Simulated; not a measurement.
A free triangular strip chain of Ni atoms, off equilibrium:

```
CELL_PARAMETERS angstrom
     13.00000     0.00000     0.00000
      0.00000    11.00000     0.00000
      0.00000     0.00000     2.37600
ATOMIC_POSITIONS crystal
  Ni 0.42385 0.50000 0.00000
  Ni 0.57615 0.50000 0.50000
```
Starting moments (μB, in the order of the record's atoms Ni Ni): 1.0 1.0.

Method: PBE (plane waves to 420 eV, PAW). Mesh 1×1×128. Collinear spin, started with parallel moments. Periodic along z alone, with about 11 Å of vacuum beside it. A hypothetical model. No Hubbard term is applied. Fermi–Dirac width 0.02 eV.

Problem. What forces act on the atoms (eV/Å, in the order given)?

Solution. 
| atom | Fx | Fy | Fz |
|---|---|---|---|
| Ni1 | 0.132 | 0.000 | 0.000 |
| Ni2 | -0.132 | 0.000 | 0.000 |
